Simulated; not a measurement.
YN: uniaxial strain ε_zz = −1.45 %

The parent structure is YN in the rock salt structure (space group Fm-3m, No. 225; a = 4.856 Å). Axes: x, y, z lie along the cube axes.

It is then changed as follows: the cell is compressed by 1.45 % along z with no lateral relaxation; the atoms relax in the strained cell.

Computed with PBEsol, no SOC. Γ-centred 12×12×12 mesh, Fermi–Dirac width 0.05 eV.

The volume per atom drops by 0.208 Å³ (14.31 Å³ → 14.11 Å³) and the space group becomes I4/mmm (No. 139) (base: Fm-3m (No. 225)). The shortest interatomic distance shrinks by 0.035 Å, from 2.428 Å to 2.393 Å and the energy rises by 3.5 meV/atom. The pressure (mean of the normal stresses, compression positive) goes from zero to 2.7 GPa and the band gap changes from 0.08 eV to zero. The stress (xx, yy, zz, yz, xz, xy; compression positive) amounts to (1.2, 1.2, 5.5, 0.0, 0.0, 0.0) GPa (rough).

Cost of the whole job for the changed cell (relaxation, final SCF and bands): very roughly 8 core-seconds.

A case with no gap was solved on a k-mesh chosen for an insulator, which is coarse for it. Without a gap, meshes like the base's 12×12×12 leave anisotropic stresses uncertain by several tenths of a GPa, and small strain energies with them. Whether these cells are dynamically stable was not tested. The final runs are not spin-polarised. A zero or small gap of YN can be the functional's error rather than a property of the material.
